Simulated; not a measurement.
C (I4_1/amd), r2SCAN, rigid bands: Condition of this run: uniaxial stress along [001] of -77 GPa (compression positive) (the target of the relaxation). band gap 3.16 eV, N_c = 3.39e19 cm⁻³ and N_v = 2.05e19 cm⁻³ at 300 K, conductivity masses along z (a = (0.00, 1.77, 1.92) Å; b = (1.77, 0.00, 1.92) Å; c = (1.77, 1.77, 0.00) Å) of 0.287 mₑ (electrons) and 0.268 mₑ (holes). Take k_BT = 0.02585 eV.

A film of it is 5 nm thick, with its normal along the direction named. Estimate the confinement energies in an infinite well.

ħ²π²/(2m t²) = 0.376 eV·nm²/(m/mₑ × t²) gives 52.4 meV for electrons and 56.1 meV for holes, so the gap would widen to about 3.27 eV. Finite barriers and nonparabolic bands lower this, and with several valleys or bands the heaviest mass along the normal sets the lowest level, not this average.

Find the intrinsic carrier density and the intrinsic Fermi level.

n_i = √(N_c N_v) exp(−E_g/2k_BT) = 2.64e19 × exp(−61.12) = 7.6e-8 cm⁻³. The level lies (k_BT/2) ln(N_v/N_c) = -7 meV from mid-gap (positive towards the conduction band). Each 0.1 eV added to the gap lowers n_i by a factor of 6.9.

What thermal injection velocity √(2k_BT/πm) limits a ballistic channel along the direction named?

1.00e7 cm/s for electrons and 1.04e7 cm/s for holes, a ratio of √(m_h/m_e) = 0.966, for dilute carriers.

Rigid, parabolic bands with the computed gap; masses take one relaxation time for all states. Spin-orbit coupling is left out. Geometry: cell and atoms relaxed with PBEsol.
